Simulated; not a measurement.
Functionals compared on the (110) surface of rock-salt VN (a high-symmetry phase, unstable at 0 K and held by its symmetry) in its 1x1 cell (cut with top plane N + V, bottom plane N + V), outermost plane spacing 1.46 Å in the ideal cut, in the program (plane waves, PAW). The structure was relaxed with PBE; the other rows are single points on it, each with its references at the same level. Cutoff 420 eV (500 eV for r2SCAN).

Slab: 16 atoms, N8V8, 10.2 Å thick at the start (thin: gaps and levels are the slab's own); k 13x9x1, smearing 0.1 eV, dipole-corrected; all atoms relaxed; start symmetry kept, larger cells not searched; no spin, no spin-orbit, no U. These notes are the PBE run's.

```tsv
functional	surface energy (J/m²)	work function of the top face (eV)	rough cost of the single point
PBE	1.80	4.08	–
LDA	2.50	4.50	about 80 core-seconds (a rough figure)
PBEsol	?	?	around 80 core-seconds (rough)
RPBE	1.48	3.89	roughly 80 core-seconds
r2SCAN	2.13	4.00	very roughly 3 core-minutes
```

Q: Fill in the missing entries.

A: 
- PBEsol, surface energy (J/m²): 2.21
- PBEsol, work function of the top face (eV): 4.18

The program is a quantum-chemistry and plane-wave code.
